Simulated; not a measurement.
Base system: HfO₂ in the fluorite structure (space group Fm-3m, No. 225; a = 5.098 Å).

(Cell as relaxed with PBE.)

Levels (PAW): PBE (420 eV, no spin-orbit coupling); PBEsol (420 eV, no SOC).

Each level relaxes its own structure.

```csv
quantity,PBE,PBEsol
volume per atom,11.04 Å³,10.69 Å³
lattice parameter a,5.098 Å,5.044 Å
band gap,3.75 eV,3.69 eV
gap character,direct at X,direct at X
electron mass,"1.2 mₑ along k, 0.74 mₑ across","1.1 mₑ along k, 0.70 mₑ across"
```

PBE's volume per atom lies 0.35 Å³ above PBEsol's (3.2 %); PBE's lattice parameter a lies 0.054 Å above PBEsol's (1.1 %); PBE's band gap lies 0.06 eV above PBEsol's; the two agree on the gap character. Neither level is exact; PBEsol is the comparison here, not a measurement.

Spin-orbit coupling, missing from the scalar runs, can matter with Hf. Effective masses come from finite differences of ±0.01 Å⁻¹. Along k means along the line from Γ to the band edge. No phonon test of stability was made. This is not the structure that HfO2 has at room temperature and ambient pressure.
